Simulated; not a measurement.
Band offsets of ZnS less Si at a (110) junction, both in the zinc blende type on the lattice of Si strained by -3 %, plain interfaces, from a 7/7 superlattice relaxed at PBE. Every level ran on that geometry; hybrids on coarser meshes.

Levels used, each named beside its values: PBE (plane waves to 420 eV, PAW); r2SCAN (plane waves to 500 eV, PAW); HSE06 (plane waves to 420 eV, PAW); HSE06 with spin-orbit coupling (plane waves to 420 eV, PAW). Geometries and values that name no level are of the first. Values not marked SOC have no spin–orbit coupling; PBE gaps are too small against experiment. Its k-point mesh 6×5×1, Fermi–Dirac width 0.01 eV. HSE06 ran on meshes of its own (5×4×5, 5×3×1, 5×3×4); its edges and gaps are taken over the mesh and over extra points off it, mostly where PBE has its edges.

| level | valence offset (eV) | conduction offset (eV) | alignment |
|---|---|---|---|
| r2SCAN | -1.60 | +0.83 | type I |
| HSE06 | (withheld) | (withheld) | – |
| HSE06+SOC | (withheld) | (withheld) | (withheld) |

Problem. What belongs in the gaps?

Solution. 
- HSE06, valence offset (eV): -1.84
- HSE06, conduction offset (eV): +0.86
- HSE06+SOC, valence offset (eV): -1.83
- HSE06+SOC, conduction offset (eV): +0.85
- HSE06+SOC, alignment: type I

Problem. Why is there no PBE row?

Solution. PBE closes the gap, or all but closes it, in a layer or in the superlattice, so band counts don't tell its edges and its line-up can't be trusted.
